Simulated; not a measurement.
## Al4C3 (R-3m, No. 166): smallest direct gap on the k points sampled by level of theory

No measured gap is given here.

```tsv
level (code)	value (eV)	cell (Å³/atom)
LDA	2.00	11.20
PBEsol	1.93	11.48
r²SCAN	2.40	11.46
G0W0@PBEsol	3.12	11.42
```

At these levels the smallest gap is indirect and lower: LDA 1.31, PBEsol 1.25, r²SCAN 1.71, G0W0@PBEsol 2.40 eV. Computed values are for a static lattice.  Values are at the level's own equilibrium cell; G0W0@PBEsol at the measured cell and atomic positions. Cutoffs differ between the levels. The program's density-functional and Hartree–Fock values are scalar-relativistic unless marked +SOC, with PAW data made under PBE.

The program is a quantum-chemistry and plane-wave code.
